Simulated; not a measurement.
**Li on the 1x1 (0001) surface of hcp Co, ferromagnetic, one in a 1x1 cell, started at the site 'hollow Co-Co-Co'**

Method: PBE (plane waves to 420 eV, PAW).

Set-up: 5 atoms, 6.0 Å thick at the start under the adsorbate (thin: gaps and levels are the slab's own); mesh 14x14x1; 0.1 eV smearing; dipole correction on; 2 atoms held, the rest relaxed; held to the start's symmetry, so lower structures may exist; spin-polarised, no spin-orbit, no U, no dispersion correction. At the end it is bonded to 3 Co. In PBE it is, or lies within 0.03 eV of, the lowest of the starts that converged.

```yaml
adsorption energy against an atom of bcc Li: -0.12 eV
work_function_of_the_top_face: 4.18 eV
change_of_the_work_function: -0.80 eV
change_of_the_step_from_the_bottom_to_the_top_vacuum_level_against_the_clean_slab: -0.79 eV
energy_released_by_relaxation: 0.007 eV
height of the binding atom over the mean of the host atoms within 0.3 Å of the top one: 2.108 Å
magnetic_moment_of_the_cell: 6.43 μB
distance from the binding atom to the nearest Co of each of the top three of the four layers, from the top layer down: 2.55 Å, 4.33 Å, 6.31 Å
largest_move_of_a_host_atom: 0.02 Å
cost: roughly 2.1 core-minutes
```

A negative adsorption energy means that the adsorbate is more stable on the surface than in its reference.
